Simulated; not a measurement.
(Ga,Zn)(As,Se): GaZnAsSe

A 32-atom cell of (Ga,Zn)(As,Se) started in the zinc blende structure, site fractions Ga 0.500, Zn 0.500, As 0.500, Se 0.500, short-range order -0.04 among the nearest mixed sites of the first mixed sublattice (0 is random, a negative value favours unlike neighbours), space group P1 at the end.

The mixing enthalpy is taken against the end members in the zinc blende type, relaxed in the same cell and mesh.

Calculation: PBE (plane waves to 420 eV, PAW). Spin–orbit coupling is left out; PBE gaps are too small against experiment. Its k-point mesh 3×3×3, Fermi–Dirac width 0.01 eV.

The volume per atom is 23.98 Å³, the As–Zn bonds (within 1.22 times the sum of covalent radii) is 2.432 Å on average, from 2.398 to 2.485 (16) and the Se–Zn bonds (within 1.22 times the sum of covalent radii) is 2.569 Å on average, from 2.491 to 2.713 (16). The As–Ga bonds (within 1.22 times the sum of covalent radii) comes out as 2.458 Å on average, from 2.401 to 2.531 (16) and the Ga–Se bonds (within 1.22 times the sum of covalent radii) is 2.544 Å on average, from 2.473 to 2.730 (16). The mixing enthalpy per site of the first mixed sublattice comes out as 164 meV and the departure of the mean lattice parameter from Vegard's line comes out as +0.5 %. The PBE gap over the mesh and listed points off it is 0.09 eV and the gap bowing from this cell (PBE) is 2.3 eV.

```xyz
32
Lattice="-5.7691 5.7547 5.7598 5.7708 -5.7630 5.7698 5.7779 5.7718 -5.7681" Properties=species:S:1:pos:R:3 pbc="T T T"
Zn     5.7325     2.8876    -2.8257
Ga     5.6612    -0.1600    -0.1383
Zn     5.7245    -2.9047     2.9257
Ga     2.8565     5.7033    -2.7759
Zn    -0.0622     0.2326     0.0514
Ga     2.8685     2.8219     0.0991
Zn     2.8938     0.0039     2.7379
Ga     5.7139     2.9247     2.8114
Ga     3.0358    -2.8490     5.6493
Ga     0.0273     5.7117    -0.0344
Zn     0.0960     2.9513     2.8276
Zn     2.8910     5.6932     2.9697
Zn     0.0200    -0.1142     5.8392
Zn     2.8120     2.9850     5.7893
Ga    -2.7909     5.8115     2.8305
Ga    -2.8178     2.9096     5.7954
Se     1.4742    -1.4311     4.3036
Se     7.2285     1.4300     1.4321
As     1.4427     4.2539    -1.4257
Se    -1.4292     1.4331     4.3135
As     1.4281     1.4372     1.4926
As     4.2961     4.3406     1.4384
Se     4.3681     1.4681     4.3456
Se    -4.3335     4.3062     4.2972
As    -1.4313     4.3268     1.4362
Se     1.4339     7.2364     1.3959
As     1.4395     4.3067     4.3130
As     4.3033    -4.3547     4.2548
Se     1.4577     1.4199     7.2157
Se     4.3348     4.3805    -4.2770
As     4.3150     1.4742    -1.4242
As     4.3656    -1.4737     1.4745
```
